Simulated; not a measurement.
SrO under load (space group I4/mmm), the program with PBE, rigid bands. Condition of this run: biaxial stress in (001) of -5.4 GPa (compression positive) (the target of the relaxation). Band gap 3.105 eV, N_c = 1.18e19 cm⁻³ and N_v = 1.01e20 cm⁻³ at 300 K, conductivity masses along x (a = (0.00, 2.64, 2.52) Å; b = (2.64, 0.00, 2.52) Å; c = (2.64, 2.64, 0.00) Å) of 0.420 mₑ (electrons) and 6.22 mₑ (holes). Take k_BT = 0.02585 eV.

### Question
Find the intrinsic carrier density and the intrinsic Fermi level.

### Answer
n_i = √(N_c N_v) exp(−E_g/2k_BT) = 2.9e-7 cm⁻³. The level lies (k_BT/2) ln(N_v/N_c) = 28 meV from mid-gap (positive towards the conduction band). Each 0.1 eV added to the gap lowers n_i by a factor of 6.9.

### Question
What thermal injection velocity √(2k_BT/πm) limits a ballistic channel along the direction named?

### Answer
8.30e6 cm/s for electrons and 2.16e6 cm/s for holes, a ratio of √(m_h/m_e) = 3.85, for dilute carriers.

### Question
A film of it is 5 nm thick, with its normal along the direction named. Estimate the confinement energies in an infinite well.

### Answer
ħ²π²/(2m t²) = 0.376 eV·nm²/(m/mₑ × t²) gives 35.8 meV for electrons and 2.42 meV for holes, so the gap would widen to about 3.14 eV. Finite barriers and nonparabolic bands lower this, and with several valleys or bands the heaviest mass along the normal sets the lowest level, not this average.

Rigid bands with the computed gap; masses take one relaxation time for all states. Spin-orbit coupling is left out; where it splits the top of the valence band, N_v and the p-type Seebeck coefficient come out somewhat high without it. Geometry: cell and atoms relaxed with PBEsol.
